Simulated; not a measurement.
An H-capped Si nanowire along [100], 9 atoms a period besides the caps, off equilibrium:

```
CELL_PARAMETERS angstrom
     18.50000     0.00000     0.00000
      0.00000    18.50000     0.00000
      0.00000     0.00000     5.47000
ATOMIC_POSITIONS crystal
  Si 0.35216 0.50000 0.50000
  Si 0.42608 0.42608 0.25000
  Si 0.42608 0.57392 0.75000
  Si 0.50000 0.35216 0.50000
  Si 0.50000 0.50000 0.00000
  Si 0.50000 0.64784 0.50000
  Si 0.57392 0.42608 0.75000
  Si 0.57392 0.57392 0.25000
  Si 0.64784 0.50000 0.50000
  H  0.30691 0.45475 0.65305
  H  0.30691 0.54525 0.34695
  H  0.38083 0.38083 0.09695
  H  0.38083 0.61917 0.90305
  H  0.45475 0.30691 0.65305
  H  0.54525 0.30691 0.34695
  H  0.45475 0.69309 0.34695
  H  0.54525 0.69309 0.65305
  H  0.61917 0.38083 0.90305
  H  0.61917 0.61917 0.09695
  H  0.69309 0.45475 0.34695
  H  0.69309 0.54525 0.65305
```

Level of theory: PBE (plane waves to 420 eV, PAW). Mesh 1×1×6. No spin polarisation. It repeats along c; a and b span vacuum. An idealised model, cut from the bulk lattice. Fermi–Dirac width 0.02 eV.

### Question
What forces act on the atoms (eV/Å, in the order given)?

### Answer
```json
[
 {"atom": "Si1", "Fx": "1.234", "Fy": "0.000", "Fz": "0.000"},
 {"atom": "Si2", "Fx": "0.626", "Fy": "0.626", "Fz": "0.705"},
 {"atom": "Si3", "Fx": "0.626", "Fy": "-0.626", "Fz": "-0.705"},
 {"atom": "Si4", "Fx": "0.000", "Fy": "1.234", "Fz": "0.000"},
 {"atom": "Si5", "Fx": "0.000", "Fy": "0.000", "Fz": "0.000"},
 {"atom": "Si6", "Fx": "0.000", "Fy": "-1.234", "Fz": "0.000"},
 {"atom": "Si7", "Fx": "-0.626", "Fy": "0.626", "Fz": "-0.705"},
 {"atom": "Si8", "Fx": "-0.626", "Fy": "-0.626", "Fz": "0.705"},
 {"atom": "Si9", "Fx": "-1.234", "Fy": "0.000", "Fz": "0.000"},
 {"atom": "H10", "Fx": "-0.563", "Fy": "-0.496", "Fz": "0.499"},
 {"atom": "H11", "Fx": "-0.563", "Fy": "0.496", "Fz": "-0.499"},
 {"atom": "H12", "Fx": "-0.538", "Fy": "-0.538", "Fz": "-0.569"},
 {"atom": "H13", "Fx": "-0.538", "Fy": "0.538", "Fz": "0.569"},
 {"atom": "H14", "Fx": "-0.496", "Fy": "-0.563", "Fz": "0.499"},
 {"atom": "H15", "Fx": "0.496", "Fy": "-0.563", "Fz": "-0.499"},
 {"atom": "H16", "Fx": "-0.496", "Fy": "0.563", "Fz": "-0.499"},
 {"atom": "H17", "Fx": "0.496", "Fy": "0.563", "Fz": "0.499"},
 {"atom": "H18", "Fx": "0.538", "Fy": "-0.538", "Fz": "0.569"},
 {"atom": "H19", "Fx": "0.538", "Fy": "0.538", "Fz": "-0.569"},
 {"atom": "H20", "Fx": "0.563", "Fy": "-0.496", "Fz": "-0.499"},
 {"atom": "H21", "Fx": "0.563", "Fy": "0.496", "Fz": "0.499"}
]
```
